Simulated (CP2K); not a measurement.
## Short convergence ladders for a (001) slab of Be (cut from a parent of space group no. 194; 4 atoms in the cell)

```yaml
crystal:
  lattice:
    - [2.27855, 0.00000, 0.00000]
    - [-1.13928, 1.97328, 0.00000]
    - [0.00000, 0.00000, 19.34311]
  atoms:
    - { symbol: Be, position: [0.66667, 0.33333, 0.36189] }
    - { symbol: Be, position: [0.33333, 0.66667, 0.45396] }
    - { symbol: Be, position: [0.66667, 0.33333, 0.54604] }
    - { symbol: Be, position: [0.33333, 0.66667, 0.63811] }
```

Base method: PBE, GPW, DZVP-MOLOPT-SR-GTH basis, GTH-PBE potentials (GTH_POTENTIALS) in CP2K.

Base settings: CUTOFF = 600 Ry; REL_CUTOFF = 40 Ry; SMEAR/METHOD = FERMI_DIRAC; ELECTRONIC_TEMPERATURE = 1160.45 K; KPOINTS/SCHEME = MONKHORST-PACK 8 8 1; GAMMA_CENTERED = T; XC_FUNCTIONAL = PBE; Be/BASIS_SET = DZVP-MOLOPT-SR-GTH-q4; Be/POTENTIAL = GTH-PBE-q4; METHOD = GPW.

Core times come from one kind of shared machine, to one figure; runs under 30 s give none.

**The vacuum**

The mesh stays at the base's, so the ladder's end is converged at best in this setting alone.

Only quantities that move along the ladder and can be compared are tabulated; forces are left out, as grid noise moves with the cell. All rows have a single k-point across the vacuum. At the smallest gaps, where neighbouring slabs still couple, the differences therefore also hold the error of that sampling and don't measure the slabs' interaction alone.

```csv
vacuum between outermost atoms (Å),free energy less the last step's (meV/atom),core time / last (rough)
3.0,7.05,0.7
5.0,3.09,0.5
7.0,0.51,0.6
10.0,-0.11,0.7
14.0,-0.31,0.6
20.0,-0.51,0.9
30.0,0.00,1
```

Smallest vacuum between outermost atoms (Å) that holds the free energy within 2 meV/atom of the last step, with all finer ones: 7.0; the step before is off by 3.1 meV/atom.

**The k-point mesh**

Moved along: GAMMA_CENTERED.

Only quantities that move along the ladder and can be compared are tabulated.

| KPOINTS/SCHEME | free energy less the last step's (meV/atom) | largest difference of a force vector from the last step's (eV/Å) |
|---|---|---|
| MONKHORST-PACK 3 3 1 | 394.90 | 0.719 |
| MONKHORST-PACK 4 4 1 | -10.37 | 0.472 |
| MONKHORST-PACK 5 5 1 | -9.93 | 0.385 |
| MONKHORST-PACK 8 8 1 | -5.40 | 0.163 |
| MONKHORST-PACK 9 9 1 | 13.62 | 0.117 |
| MONKHORST-PACK 12 12 1 | 7.80 | 0.051 |
| MONKHORST-PACK 16 16 1 | 1.20 | 0.047 |
| MONKHORST-PACK 22 22 1 | 0.88 | 0.007 |
| MONKHORST-PACK 43 43 1 | 0.00 | 0.000 |

Coarsest KPOINTS/SCHEME that holds the free energy within 5 meV/atom of the last step, with all finer ones: MONKHORST-PACK 16 16 1; the step before is off by 7.8 meV/atom.

Coarsest KPOINTS/SCHEME that holds the forces within 0.02 eV/Å of the last step, with all finer ones: MONKHORST-PACK 22 22 1; the step before is off by 0.047 eV/Å.

Two neighbours can agree and both be off: MONKHORST-PACK 4 4 1 and MONKHORST-PACK 5 5 1 differ by 0.44 meV/atom in the free energy, yet lie about 9.9 meV/atom from the last step.

**The cutoff of the density grid**

The mesh stays at the base's, so the ladder's end is converged at best in this setting alone.

Only quantities that move along the ladder and can be compared are tabulated.

```tsv
CUTOFF	free energy less the last step's (meV/atom)	largest difference of a force vector from the last step's (eV/Å)	core time / last (rough)
300 Ry	-148.50	0.919	0.7
360 Ry	-86.51	1.670	0.5
420 Ry	-25.54	0.369	0.7
510 Ry	-2.56	0.241	0.5
600 Ry	-0.96	0.070	0.6
720 Ry	-0.06	0.016	0.6
900 Ry	0.00	0.003	0.9
1200 Ry	0.00	0.000	1
```

Coarsest CUTOFF that holds the free energy within 2 meV/atom of the last step, with all finer ones: 600 Ry; the step before is off by 2.6 meV/atom.

Coarsest CUTOFF that holds the forces within 0.01 eV/Å of the last step, with all finer ones: 900 Ry; the step before is off by 0.016 eV/Å.

On the base run: the starting cell has typed, rounded lattice constants, without a prior relaxation at this level. The slab is cut from that crystal, and its faces are unrelaxed. Its lattice was rescaled by up to half a per cent. Values carry the incompleteness of an atom-centred basis. Without a gap this mesh is coarse (it stands for a supercell whose shortest in-plane vector is 18 Å).

Left out of this page: 1 run of the series outside the window shown, repeating another row's setting, or not comparable.
